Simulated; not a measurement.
Here is the system:

```yaml
crystal:
  lattice:
    - [0.00000, 2.72137, 2.79538]
    - [2.72137, 0.00000, 2.79538]
    - [2.72137, 2.72137, 0.00000]
  atoms:
    - { symbol: Al, position: [0.00000, 0.00000, 0.00000] }
    - { symbol: P, position: [0.75000, 0.75000, 0.75000] }
```

The numbers are results of r2SCAN with spin-orbit coupling, rigid bands (plane waves, PAW), not measurements. Condition of this run: uniaxial stress zz = -2 GPa (compression positive) (the target of the relaxation). Cell: cell and atoms relaxed with r2SCAN, then loaded as said.

What conductivity effective mass do dilute electrons have at 300 K?

0.40 (x), 0.40 (y), 0.27 (z) mₑ.

What conductivity effective mass do dilute holes have at 300 K?

0.54 (x), 0.54 (y), 0.70 (z) mₑ.

And the band gap?

1.83 eV at this level; semilocal functionals usually fall short of the measured gap.

Rigid bands, one relaxation time for all states, no polarons.
